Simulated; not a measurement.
**TiN, pressure series**

Base system: TiN in the rock salt structure (space group Fm-3m, No. 225).

TiN has the cubic space group Fm-3m (No. 225), the rock salt structure, Pearson symbol cF8. Lattice parameters: a = 4.2469 Å, b = 4.2469 Å, c = 4.2469 Å, α = 90.00°, β = 90.00°, γ = 90.00°. N on 4a is surrounded by 6 Ti at 2.123 Å (octahedral). Ti on 4b has 6 N at 2.123 Å (octahedral). (Neighbours: up to the widest gap in distance over summed covalent radii, below 1.35, at either atom; cation-cation and far metal-metal contacts left out.)
(The calculation used a cell of 2 atoms; values per cell refer to that cell.)

Cell and atoms are relaxed at each pressure.

The values are results of PBE (PAW, no SOC), not measurements.

Notes on the quantities. enthalpy: H = E + PV relative to the base's energy.

| change | enthalpy | density |
|---|---|---|
| base | – | 5.37 g/cm³ |
| pressure −2 GPa | -0.12 eV/atom | 5.33 g/cm³ |
| pressure −1 GPa | -0.06 eV/atom | 5.35 g/cm³ |
| pressure 0.9 GPa | +0.05 eV/atom | 5.38 g/cm³ |
| pressure 2.1 GPa | +0.13 eV/atom | 5.40 g/cm³ |
| pressure 4.5 GPa | +0.27 eV/atom | 5.45 g/cm³ |
| pressure 9 GPa | +0.53 eV/atom | 5.53 g/cm³ |
| pressure 15 GPa | +0.87 eV/atom | 5.63 g/cm³ |
| pressure 22.5 GPa | +1.30 eV/atom | 5.75 g/cm³ |
| pressure 30 GPa | +1.71 eV/atom | 5.87 g/cm³ |

Load acts through the strain it causes; cell and atoms are relaxed under it. Whether these cells are dynamically stable was not tested. No other phases were tried under pressure. All final runs are without spin polarisation. An odd electron count without spin: TiN.
